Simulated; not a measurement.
```
CELL_PARAMETERS angstrom
     13.00000     0.00000     0.00000
      0.00000    11.00000     0.00000
      0.00000     0.00000     3.98143
ATOMIC_POSITIONS crystal
  Sb 0.42716 0.50000 0.00000
  Sb 0.57284 0.50000 0.50000
```

Level of theory: PBE (plane waves to 420 eV, PAW). Mesh 1×1×64. No spin polarisation, so a magnetic state wasn't tested. It repeats along c; a and b span vacuum. A model structure. It keeps the symmetry and period of its start, so it need not be a minimum against all distortions. Pairing along the axis, which can open a gap, is among the distortions not tried. Values not marked SOC lack spin–orbit coupling.

Task: Say what this body is, and give its properties.

Result: Free zigzag chain of Sb atoms. A hypothetical model.
PBE gap: none (under 0.01 eV)
crossings of the Fermi level between Γ and the zone edge (49 points): 1, each for both spins (ideal conductance 1 × 2e²/h)
work function (PBE): 4.69 eV
